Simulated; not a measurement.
Checking a run of the unnamed code on Ca2Si3Ag (Fmmm, 12 atoms in the cell). The aim is a self-consistent single point with DFT, PBEsol, plane waves, default PAW files made with PBE.

Input:

Unnamed-code input:
```yaml
# Ca2Si3Ag
crystal:
  lattice:
    - [0.000000, 4.323000, 7.195500]
    - [4.157500, 0.000000, 7.195500]
    - [4.157500, 4.323000, 0.000000]
  atoms:
    - { symbol: Ca, position: [0.751150, 0.248850, 0.751150] }
    - { symbol: Ca, position: [0.248850, 0.751150, 0.248850] }
    - { symbol: Ca, position: [0.750000, 0.750000, 0.750000] }
    - { symbol: Ca, position: [0.250000, 0.250000, 0.250000] }
    - { symbol: Si, position: [0.836670, 0.324730, 0.163330] }
    - { symbol: Si, position: [0.163330, 0.675270, 0.836670] }
    - { symbol: Si, position: [0.675270, 0.163330, 0.324730] }
    - { symbol: Si, position: [0.324730, 0.836670, 0.675270] }
    - { symbol: Si, position: [0.161800, 0.161800, 0.838200] }
    - { symbol: Si, position: [0.838200, 0.838200, 0.161800] }
    - { symbol: Ag, position: [0.666680, 0.666680, 0.333320] }
    - { symbol: Ag, position: [0.333320, 0.333320, 0.666680] }
basis:
  ecutwfc: 65.0
kpoints:
  mp_grid: { grid: [5, 5, 5] }
hamiltonian:
  xc: pbesol
  pseudopotentials: { kind: paw }
scf:
  occupations: { method: gaussian, width: 0.272 }
output:
  forces: true
  eigenvalues: true
  stress: true
```

Log, with long lists cut:

```
WARN basis.ecutwfc = 65 eV is below the records' recommended cutoff, and the density's cutoff is lower with it unless basis.ecutrho_ratio is high enough to …
   [... lines left out ...]
Bands: 63, of which v1, the nominal top of the filled ones, is band 51 counted from 1 (50 counted from 0)
Symmetry: 8 space group operations
Space group: Fmmm (ITA 69), of the structure as read, at distance tolerance 6.4e-5 Å
k-points: 27 of 125
PAW frozen core: Ca, regenerated for the run's functional, and the local potential with it
PAW frozen core: Si, regenerated for the run's functional, and the local potential with it
PAW frozen core: Ag, regenerated for the run's functional, and the local potential with it
Initial density: superposition of atomic densities (neutral atoms: chi_scale 0, normalization atom), corrected by the library's trained network
Initial wavefunctions: pseudopotential atomic-orbital guess
Eigensolver: davidson
Functional: x = pbesol(κ = 0.804, μ = 0.12345679012345678), c = pbesol(β = 0.046)
SCF iter   1: F=—  HF=-25046.917635 eV  |F-HF|=—  |Δ(HF+E_count)|=         —  Δρ=7.82e-1  dr2=1.90e3  ethr=1.77e-3  ⟨swp⟩=8.6  Hψ=7656  notcnv=0
all-band conjugate gradients solve this SCF's bands
preconditioner: auto → Kerker (q_TF=auto, 2.336 Å⁻¹)
SCF iter   2: F=—  HF=-24390.355561 eV  |F-HF|=—  |Δ(HF+E_count)|=    6.57e2  Δρ=4.99e-1  dr2=6.92e2  ethr=1.77e-3  ⟨swp⟩=3.3  Hψ=6463  notcnv=0  defer=45
   [... lines left out ...]
SCF iter  10: F=—  HF=-23918.690429 eV  |F-HF|=—  |Δ(HF+E_count)|=   6.81e-6  Δρ=5.25e-5  dr2=1.33e-5  ethr=3.19e-8  ⟨swp⟩=1.7  Hψ=1701  notcnv=0  defer=54
SCF iter  11: F=—  HF=-23918.690426 eV  |F-HF|=—  |Δ(HF+E_count)|=   3.71e-6  Δρ=1.61e-5  dr2=1.16e-6  ethr=1.31e-8  ⟨swp⟩=2.0  Hψ=2206  notcnv=0  defer=54
SCF iter  12: F=-23918.690425 eV  HF=-23918.690425 eV  |F-HF|=5.48e-8  |Δ(HF+E_count)|=   3.53e-7  Δρ=4.45e-6  dr2=8.43e-8  ethr=9.80e-11  ⟨swp⟩=12.4  Hψ=8394  notcnv=0
SCF 1 converged in 12 iterations: F = -23918.690425 eV  dr2 = 8.43e-8
Free energy (F): -23918.690425 eV
Internal energy: -23918.584904 eV  (E = F + TS)
E sigma→0 (E₀):  -23918.637665 eV
Entropy (-TS):   -0.105521 eV (-8.793 meV/atom)
Fermi energy:    12.738720 eV
--- Forces (eV/Å), atoms counted from 1 ---
  atom   1  Ca     0.00000000    -0.46746634    -0.00000000
  atom   2  Ca    -0.00000000     0.46746634     0.00000000
  atom   3  Ca    -0.00000000     0.00000000    -0.00000000
  atom   4  Ca     0.00000000     0.00000000     0.00000000
  atom   5  Si     0.41854230     0.00000000     0.42600318
  atom   6  Si    -0.41854230     0.00000000    -0.42600318
  atom   7  Si     0.41854230     0.00000000    -0.42600318
   [... lines left out ...]
  atom  12  Ag    -0.00000000     0.00000000    -0.55073451
--- Stress (GPa, compression-positive) ---
      -26.716993       0.000000      -0.000000
        0.000000     -21.068322       0.000000
       -0.000000       0.000000     -25.724828
  P = ⅓ Tr σ = -24.5034 GPa (-245.034 kbar)
  The stress holds the Pulay correction. Without it, at fixed plane waves, as pw.x and ABINIT print it: P = -1416.2752 GPa
```

### Question
Is anything amiss in this input, and did it matter?

### Answer
The run is not sound. The fault is a basis or grid far too coarse for these potentials. Far below the cutoff that the potentials were made for, the basis cannot represent the orbitals near the nuclei, and energies, forces and above all the stress go wrong. To fix it, restore the cutoff that the potentials need and check convergence. The run converged in 12 iterations without an error; against the sound input the free energy goes up by 170 eV/atom, the pressure goes from -1.93 to -24.50 GPa and the largest force goes from 0.159 to 0.651 eV/Å. At a fixed set of plane waves, without the program's Pulay estimate, the pressure is -1416.28 GPa against -1.95 GPa.

The sound input it was made from differs as follows (other fixes are possible):
```diff
-  ecutwfc: 65.0
+  ecutwfc: 420.0 eV
-  occupations: { method: gaussian, width: 0.272 }
+  occupations: { method: gaussian, width: 0.272 eV }
```

With that input, the run converged in 7 iterations: free energy E − TS (on the zero of these files) -25954.5104 eV; Fermi level (on the code's own zero) 8.84 eV; pressure -1.93 GPa; largest force (vector length) 0.159 eV/Å (DFT, PBEsol, plane waves, default PAW files made with PBE).

On the sound input: the starting cell comes from a database of published, mostly measured structures (it also holds non-ambient and calculated ones), without a prior relaxation at this level. The unnamed code's pressure includes its estimate of the finite-basis (Pulay) stress.
